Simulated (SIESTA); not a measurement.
A self-consistent single point of the (001) slab of MnO (cut from a parent of space group no. 225; 8 atoms in the cell) with SIESTA.

Method: GGA PBE+U, numerical atomic orbitals DZP, PseudoDojo PBE standard norm-conserving potentials (rewritten from UPF to PSML) run with SIESTA.

The change in words: vacuum of 6 angstrom (first run: 14 Å); Slab.DipoleCorrection: default → vacuum. Reference geometry:
```
CELL_PARAMETERS angstrom
      3.12386     0.00000     0.00000
     -3.12386     3.12386     0.00000
      0.00000     0.00000    20.62670
ATOMIC_POSITIONS crystal
  Mn 0.00000 0.00000 0.44645
  Mn 0.00000 0.50000 0.33937
  Mn 0.00000 0.00000 0.66063
  Mn 0.00000 0.50000 0.55354
  O  0.00000 0.50000 0.44645
  O  0.00000 0.00000 0.33937
  O  0.00000 0.50000 0.66063
  O  0.00000 0.00000 0.55354
```
Moments meant for the start (each program seeds them in its own way; μB, in the order of the atoms Mn Mn Mn Mn O O O O): 4.0 4.0 4.0 4.0 0.0 0.0 0.0 0.0.

Reference input (self-consistent single point, DFT, GGA PBE+U, numerical atomic orbitals DZP, PseudoDojo PBE standard norm-conserving potentials (rewritten from UPF to PSML)): XC.functional = GGA; XC.authors = PBE; potentials = PseudoDojo PBE standard; PAO.BasisSize = DZP; PAO.EnergyShift = 0.01 Ry; MeshCutoff = 300 Ry; kgrid.MonkhorstPack = 5 5 1; OccupationFunction = FD; ElectronicTemperature = 10 meV; Spin = polarized; DM.InitSpin = [1 +4.00, 2 +4.00, 3 +4.00, 4 +4.00, 5 +0.00, 6 +0.00, 7 +0.00, 8 +0.00]; DFTU.ProjectorGenerationMethod = 2. This run's input differs from it in these lines:

```diff
@@ -14,3 +14,3 @@
     -3.123856000    3.123856000    0.000000000
-     0.000000000    0.000000000   20.626699000
+     0.000000000    0.000000000   12.626698000
 %endblock LatticeVectors
@@ -18,10 +18,10 @@
 %block AtomicCoordinatesAndAtomicSpecies
-     0.000000000    0.000000000   17.402285496  1
-     2.951616146    2.951616146   13.228083501  1
-     0.000000000    0.000000000   25.750728464  1
-     2.951616146    2.951616146   21.576526469  1
-     2.951616146    2.951616146   17.402285496  2
-     0.000000000    0.000000000   13.228083501  2
-     2.951616146    2.951616146   25.750728464  2
-     0.000000000    0.000000000   21.576526469  2
+     0.000000000    0.000000000    9.843378775  1
+     2.951616146    2.951616146    5.669182968  1
+     0.000000000    0.000000000   18.191818110  1
+     2.951616146    2.951616146   14.017622304  1
+     2.951616146    2.951616146    9.843378775  2
+     0.000000000    0.000000000    5.669182968  2
+     2.951616146    2.951616146   18.191818110  2
+     0.000000000    0.000000000   14.017622304  2
 %endblock AtomicCoordinatesAndAtomicSpecies
@@ -40,2 +40,3 @@
 ElectronicTemperature        10.0 meV
+Slab.DipoleCorrection        vacuum
 Spin                         polarized
```

Log, with long lists cut:

```
        iscf     Eharris(eV)        E_KS(eV)     FreeEng(eV)     dDmax    Ef(eV) dHmax(eV)
   scf:    1   -13626.385942   -13631.043794   -13631.045970  0.747825 -2.042216 10.915973
     spin moment: {S} , |S| = {        0.0        0.0   19.92000 }    19.92000
   scf:    2   -13647.036918   -13639.528049   -13639.529256  0.077071 -2.411199  7.398456
     spin moment: {S} , |S| = {        0.0        0.0   20.00000 }    20.00000
   scf:    3   -13649.166102   -13646.830887   -13646.831548  0.170438 -2.750196  1.635644
     spin moment: {S} , |S| = {        0.0        0.0   20.00000 }    20.00000
   [... lines left out ...]
     spin moment: {S} , |S| = {        0.0        0.0   20.00000 }    20.00000
hubbard_term: recalculating local occupations   18
hubbard_term: maximum change in local occup.    0.000761
   scf:   22   -13647.292282   -13647.292282   -13647.292282  0.000060 -3.010418  0.000333
     spin moment: {S} , |S| = {        0.0        0.0   20.00000 }    20.00000
hubbard_term: recalculating local occupations   19
hubbard_term: maximum change in local occup.    0.000761
   scf:   23   -13647.292284   -13647.292284   -13647.292284  0.000007 -3.010376  0.000281
     spin moment: {S} , |S| = {        0.0        0.0   20.00000 }    20.00000
SCF Convergence by DM+H criterion
max |DM_out - DM_in|         :     0.0000070104
max |H_out - H_in|      (eV) :     0.0002812677
DFT+U population converged by dTol_pop criteria:
max |pop(DFT+U)_i - pop(DFT+U)_j|:     0.0007609658
SCF cycle converged after 23 iterations

Using DM_out to compute the final energy and forces
hubbard_term: recalculating local occupations   20
hubbard_term: maximum change in local occup.    0.000761
hubbard_term: recalculating Hamiltonian and forces

siesta: E_KS(eV) =           -13647.3158

siesta: E_KS - E_eggbox =    -13647.3158

siesta: Atomic forces (eV/Ang):
     1   -0.000000   -0.000000   -0.112327
     2   -0.000000    0.000000   -0.135490
     3   -0.000000   -0.000000    0.135490
     4    0.000000   -0.000000    0.112327
     5   -0.000000    0.000000   -0.108655
   [... lines left out ...]
siesta: FreeEng =    -13647.315781
siesta: Cell volume =        123.217333 Ang**3
siesta:          16.29842951          1.52265278  kBar
   [... lines left out ...]
     1     0.600598   14.399402    4.862143  Mn
     2     0.734861   14.265139    4.919672  Mn
     3     0.734861   14.265139    4.919672  Mn
     4     0.600598   14.399402    4.862143  Mn
     5    -0.660668    6.660668    0.133101  O
     6    -0.674792    6.674792    0.085084  O
     7    -0.674792    6.674792    0.085084  O
     8    -0.660668    6.660668    0.133101  O
 Total     0.000000               20.000000
```

The run converged in 23 iterations. Against the reference run the free energy hardly moves (within 1 meV/atom), the largest force hardly changes (0.309 to 0.305 eV/Å), the gap on the mesh goes from 0.455 to 0.424 eV and the size of the net moment stays at 2.50 μB/atom.

The starting cell has typed, rounded lattice constants, without a prior relaxation at this level. The slab is cut from that crystal, and its faces are unrelaxed. Its lattice was rescaled by up to half a per cent. The magnetic order is ferromagnetic, as set at the start, whereas bulk MnO is antiferromagnetic in its ground state; the gap and net moment belong to the ferromagnetic state. Other orders were not searched systematically. U on Mn 3d is 3.9 eV. With U or open f shells several self-consistent states can exist. Values carry the incompleteness of an atom-centred basis.

Cost on one core of a shared machine: roughly 90 s.
